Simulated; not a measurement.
An input (PBE, no spin-orbit coupling):

Input:
```yaml
crystal:
  lattice:
    - [4.6221549767, 0, 0]
    - [2.3110774884, 4.0029036301, 0]
    - [2.3110774884, -1.33430121, 3.7502971422]
  atoms:
    - { symbol: Mg, position: [0, 0, 0] }
    - { symbol: Te, position: [0.5, 0.25, 0.75] }
basis: { ecutwfc: 420, ecutrho_ratio: 4, xc_grid: 2, fft_grid_basis: typed }
kpoints: { mp_grid: { grid: [9, 9, 9] } }
hamiltonian:
  xc: pbe
  dispersion: none
  pseudopotentials: { kind: paw }
scf: { occupations: { method: fermi_dirac, width: 0.05 } }
relax: { f_tol: 0.005, max_steps: 50, cell: { stress_tol: 0.01, fix: [a, b, gamma] } }
output: { forces: true, stress: true }
checkpoint: { write: state.ck, write_every: 1000 }
```

### Question
Which symmetry and how many k-points will the program report, and about how many plane waves at Γ?

### Answer
Space group R3m (ITA 160) with 6 operations, k-points 85 of 729, and 1363 plane waves at Γ.

The cells carry an imposed strain or load. No phonon test of stability was made. The cell was made from MgTe in the zinc blende structure (space group F-43m, No. 216) by this change: biaxial strain +0.42 %, plane normal [111], relaxed out of plane.
